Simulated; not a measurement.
Consider the following.

```xyz
4
Lattice="1.9811 1.1438 6.4630 -1.9811 1.1438 6.4630 0.0000 -2.2876 6.4630" Properties=species:S:1:pos:R:3 pbc="T T T"
Ge     0.0000     0.0000    18.1432
Si     0.0000     0.0000     8.5137
Si     0.0000     0.0000    10.8752
Ge     0.0000     0.0000     1.2457
```

No spin polarisation.

All numbers come from PBE, scalar-relativistic without spin-orbit coupling. Settings: 10×10×10 k-points, 0.05 eV Fermi–Dirac smearing.

Question: Estimate the band gap.

Answer: 0.38 eV.

Question: Predict the gap character (in this cell's own zone, which can be folded).

Answer: Indirect, Γ → F.

These are small ordered cells, not random alloys; other orderings at the same x differ. Whether these cells are dynamically stable was not tested. The cell was made from Si by this change: x(Ge) = 0.5, 4 atoms, R-3m.
